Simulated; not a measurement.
# Worked sum: energy of one form of NaCl over another

We look at the energy of one form of NaCl over another. The value is E(A) − E(B), in meV per atom.

A: NaCl (P4/mmm), 2 atoms in the cell; this is a hypothetical structure built by hand, not a dense crystal: straight chains of alternating Na and Cl run along c, 5.06 Å apart, with like ions side by side. Symmetry holds the chains straight and in step. In the r2SCAN+D4 own geometry they stand 6.00 Å apart, so the energy sets their spacing only weakly.
```
CELL_PARAMETERS angstrom
      5.06263     0.00000     0.00000
      0.00000     5.06263     0.00000
      0.00000     0.00000     4.97835
ATOMIC_POSITIONS crystal
  Na 0.00000 0.00000 0.94033
  Cl 0.00000 0.00000 0.44031
```

B: NaCl (rock salt, Fm-3m), 2 atoms in the cell. Conventional cell: a = b = c = 5.581 Å, α = β = γ = 90.00°.

Setting: static, neutral cells (PAW) whose structures rest at the PBE+D3(BJ) level. The program runs with its default PAW set. Other levels take these structures, unless marked own geometry. The lattices are those relaxed with PBE+D3(BJ), so at other levels the solids can be strained, which adds to the spread. A dispersion term (D3(BJ), or D4 for r2SCAN) was computed beside these levels and is taken off wherever the name lacks it. No phonons were computed, so the higher form may be unstable once its symmetry is let go.

Total energies of the cells in eV, at zero smearing width. They compare only within one column; the weights balance every element.

```
cell                 atoms  weight       r2SCAN  r2SCAN+D4 (own geometry)
-------------------  -----  ------  -----------  ------------------------
A: NaCl (P4/mmm)         2      +1  -2575.23972               -2575.29993
B: NaCl (rock salt)      2      −1  -2576.32679               -2576.40820
```

r2SCAN: (-2575.23972) − (-2576.32679) = 1.087 eV; dividing by 2 atoms gives 544 meV/atom.

r2SCAN+D4 (own geometry): (-2575.29993) − (-2576.40820) = 1.108 eV; dividing by 2 atoms gives 554 meV/atom.

What follows from the r2SCAN value: Against the thermal energy at 300 K, k_BT = 25.9 meV, the difference of 543.5 meV per atom is 21 k_BT. To turn the order at 1000 K, where k_BT = 86.2 meV, the higher one would need 6.3 k_B per atom more entropy.
